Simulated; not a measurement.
(Sb,As): As7Sb

A 32-atom cell of (Sb,As) started in the arsenic (A7) type structure, site fractions Sb 0.125, As 0.875, short-range order +0.05 among the nearest mixed sites of the first mixed sublattice (0 is random, a negative value favours unlike neighbours), space group P1 at the end.

All values below come from PBE+D3(BJ) (plane waves to 420 eV, PAW). Scalar-relativistic, without spin–orbit coupling; with elements this heavy it can move edges by tenths of an eV. Its k-point mesh 4×4×4, Fermi–Dirac width 0.05 eV. Neighbours are counted by distance alone, so the As–Sb and Sb–Sb averages are not bond lengths within the layers.

| Property | Result |
|---|---|
| volume per atom | 22.14 Å³ |
| As–As neighbours, bonds within the layers and one longer contact between layers (within 1.22 times the sum of covalent radii) | 2.552 Å on average, from 2.524 to 2.846 (38) |
| As–Sb neighbours, bonds within the layers and longer contacts between them together (within 1.22 times the sum of covalent radii) | 2.884 Å on average, from 2.696 to 3.109 (20) |
| Sb–Sb neighbours, one bond within a layer and one longer contact between layers (within 1.22 times the sum of covalent radii) | 2.975 Å on average, from 2.852 to 3.098 (2) |
| check of the structure type | not passed: over a tenth of the atoms count other neighbours than the ideal type within 1.2 times their shortest bond (scaled by covalent radii), so no mixing enthalpy is given. The layers of the arsenic type are still there: the count differs because contacts between layers come within this cutoff |

```
CELL_PARAMETERS angstrom
      7.70177     4.45198     3.43645
     -7.70776     4.44750     3.45412
     -0.00688    -8.89673     3.44201
ATOMIC_POSITIONS crystal
  Sb 0.24406 0.49014 0.97819
  As 0.22265 0.73850 0.73312
  As 0.22406 0.98693 0.48939
  As 0.48213 0.22508 0.97702
  As 0.23645 0.22146 0.23683
  As 0.48849 0.47021 0.73199
  As 0.49392 0.73102 0.48164
  As 0.72765 0.97708 0.97496
  As 0.48725 0.98517 0.22227
  As 0.72786 0.22522 0.72664
  As 0.72933 0.47688 0.48069
  As 0.97368 0.73093 0.97752
  As 0.72863 0.72977 0.22683
  As 0.97495 0.97905 0.72854
  As 0.97582 0.22834 0.48114
  As 0.97074 0.48591 0.23661
  As 0.76917 0.02010 0.52190
  As 0.76926 0.27189 0.27594
  As 0.76832 0.52434 0.02109
  As 0.01752 0.77480 0.52262
  As 0.76809 0.77229 0.76932
  As 0.02120 0.02303 0.27744
  Sb 0.00854 0.25873 0.01952
  Sb 0.26387 0.51240 0.51490
  As 0.01266 0.52979 0.76527
  Sb 0.26447 0.76889 0.26643
  As 0.27490 0.02060 0.01933
  As 0.52327 0.26772 0.51907
  As 0.27951 0.26052 0.76332
  As 0.52611 0.52173 0.27179
  As 0.52362 0.77247 0.01934
  As 0.52184 0.01899 0.76934
```
